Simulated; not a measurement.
For GaN (rock-salt structure, a high-pressure phase and not the wurtzite ground state, Fm-3m, No. 225), PBE-D3(BJ) (PAW) gives:

```
Property                                 Value
------------------------------  --------------
equilibrium lattice constant a         4.234 Å
enthalpy of formation           -0.118 eV/atom
```

Task: What does r²SCAN (plane waves, PAW) give for the same quantities?

Result: 
- lattice constant a: 4.217 Å (decreases by 0.4 %)
- formation enthalpy: -0.179 eV/atom (moves by -0.061 eV/atom)

Changes are worked out from the printed values. Formation enthalpies are static-lattice values against alpha-Ga and N₂ gas. A second code gives them lower by about 0.08 eV per N atom.

Unless a cell is named, each level is at its own relaxed cell (PBE-D3(BJ) 9.49, r²SCAN 9.37 Å³/atom).

The program's density-functional and Hartree–Fock values are scalar-relativistic unless marked +SOC, with PAW data made under PBE.
